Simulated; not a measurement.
Consider La$_{2}$O$_{3}$ (space group P-3m1, No. 164; a = 3.940 Å, c = 6.188 Å).

Level of theory: PBE/PAW, no SOC, earlier PAW set.

Carriers are added at fixed cell with a uniform background, and the atoms are relaxed; all runs are without spin polarisation, so a magnetic state of the holes was not tried; the Fermi–Dirac width is that of 300 K.

One change was made to it. Results:

The gap between the host's bands decreases by 0.03 eV, from 3.83 eV to 3.80 eV; the gap character goes from indirect, L → M to indirect, H–A (21 % along) → K; the Fermi level relative to the doped band's edge (positive inside the band; to 0.05 eV) is +0.20 eV.

Task: Which change produced these results?
A. holes 2.0×10^21 cm⁻³
B. electrons 5.0×10^21 cm⁻³
C. holes 7.0×10^21 cm⁻³

Result: B, electrons 5.0×10^21 cm⁻³. For comparison, the gap between the host's bands in the other runs: holes 7.0×10^21 cm⁻³ gives 4.17 eV; holes 2.0×10^21 cm⁻³ gives 3.94 eV.

Charged cell with a jellium background: band edges are those of the host's band count, energies are not comparable with the neutral cell, and many-body gap narrowing is missing. Whether these cells are dynamically stable was not tested.
